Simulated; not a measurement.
Band structure of a (110) slab of MgI2 (cut from a parent of space group no. 164; 12 atoms in the cell).

```yaml
crystal:
  lattice:
    - [7.28124, 0.00000, 0.00000]
    - [0.00000, 7.44663, 0.00000]
    - [0.00000, 0.00000, 22.29350]
  atoms:
    - { symbol: Mg, position: [0.00000, 0.25000, 0.35885] }
    - { symbol: Mg, position: [0.00000, 0.75000, 0.45295] }
    - { symbol: Mg, position: [0.00000, 0.25000, 0.54705] }
    - { symbol: Mg, position: [0.00000, 0.75000, 0.64115] }
    - { symbol: I, position: [0.76592, 0.58333, 0.35885] }
    - { symbol: I, position: [0.23408, 0.91667, 0.35885] }
    - { symbol: I, position: [0.76592, 0.08333, 0.45295] }
    - { symbol: I, position: [0.23408, 0.41667, 0.45295] }
    - { symbol: I, position: [0.76592, 0.58333, 0.54705] }
    - { symbol: I, position: [0.23408, 0.91667, 0.54705] }
    - { symbol: I, position: [0.76592, 0.08333, 0.64115] }
    - { symbol: I, position: [0.23408, 0.41667, 0.64115] }
```

Method of the run: PBE, PAW files (plane waves).

Settings: basis.ecutwfc = 420 eV; kpoints.mp_grid.grid = 3 3 1; hamiltonian.xc = pbe; hamiltonian.pseudopotentials = {kind: paw} (the program's default PAW files); scf.occupations.method = gaussian; scf.occupations.width = 0.1 eV; kpoints.band_path.npoints = 10; efield.axis = 3; efield.dipole_correction = true.

The starting cell comes from a database of computed structures (which also holds hypothetical and non-ambient phases and stackings), without a prior relaxation at this level. The slab is cut from that crystal, and its faces are unrelaxed. Its lattice was rescaled in the plane by a random factor within 2.5 % of one. Spin-orbit coupling is off. Spin polarisation is off, though cut faces can carry moments; a gap of a slab can lie between surface states.

**Question.** Predict the gap along the standard path and the places of the band edges.

**Answer.** The gap along the path is 2.28 eV, from a point between Γ and S to Γ; the smallest direct gap on it is 2.30 eV.

Levels in eV from the top of the valence band on the path, bands 85 to 92:
| point | 85 | 86 | 87 | 88 | 89 | 90 | 91 | 92 |
|---|---|---|---|---|---|---|---|---|
| Γ | -0.41 | -0.27 | -0.03 | -0.02 | 2.28 | 2.55 | 3.94 | 3.96 |
| X | -0.45 | -0.35 | -0.10 | -0.06 | 2.60 | 2.70 | 4.08 | 4.37 |
| S | -0.46 | -0.46 | -0.15 | -0.15 | 2.53 | 2.53 | 3.86 | 3.86 |
| Y | -0.42 | -0.42 | -0.10 | -0.10 | 2.65 | 2.65 | 4.00 | 4.00 |

Keys are those of the program.
